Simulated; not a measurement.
TaN with two functionals, Ta → V

Take TaN in the rock salt structure (space group Fm-3m, No. 225; a = 4.416 Å) as the base.

(Cell as relaxed with PBE.)

Levels (PAW, earlier PAW set): PBE (420 eV, without spin-orbit coupling); r2SCAN (500 eV, no spin-orbit coupling).

Each level relaxes its own structure.

```json
[
 {"base": "volume per atom", "PBE": "10.77 Å³", "r2SCAN": "10.62 Å³"},
 {"base": "lattice parameter a", "PBE": "4.416 Å", "r2SCAN": "4.396 Å"},
 {"base": "band gap", "PBE": "zero", "r2SCAN": "zero"}
]
```

One thing is altered: every Ta is replaced by V, then cell and atoms are relaxed.

```tsv
quantity	PBE	r2SCAN
lattice parameter a	4.117 Å	[?]
band gap	zero	[?]
```

Question: Given the PBE results, estimate those of r2SCAN.

Answer: 
- lattice parameter a, r2SCAN: 4.105 Å
- band gap, r2SCAN: zero

PBE's lattice parameter a lies 0.012 Å above r2SCAN's (0.3 %); the two agree on the band gap. Neither level is exact; r2SCAN is the comparison here, not a measurement.

Other magnetic orders, which the real material may have, were not ruled out. No phonon test of stability was made. Starting moments died away, wholly or in part, for Ta → V; another magnetic solution may exist. Spin-polarised in the final run: r2SCAN VN; the other runs are not. This is not the structure that TaN has at room temperature and ambient pressure.
